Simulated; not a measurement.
Al vacancy (V_Al) in Al3Sc (Pm-3m) (start: the Al site; 32-site cell, 5×5×5 Γ-centred sampling), Sc-rich (Δμ(Al) = -0.36 eV, bounded by ScAl2 (Fd-3m); only phases computed here count, gases as isolated molecules at 0 K). Method: PBE, PAW (plane waves to 420 eV). In charge state 0 (not spin-polarised) the formation energy is 1.07 eV. The crystal has 4.33 × 10^22 Al sites per cm³.

Problem. Estimate the equilibrium concentration at 1300 K in the dilute limit, leaving out vibrational entropy and degeneracy.

Solution. kT = 0.1120 eV; c = N exp(−E_f / kT) = 4.33 × 10^22 × exp(−9.6) ≈ 3 × 10^18 cm^-3. An error of 0.2 eV in E_f moves this by a factor of 6.
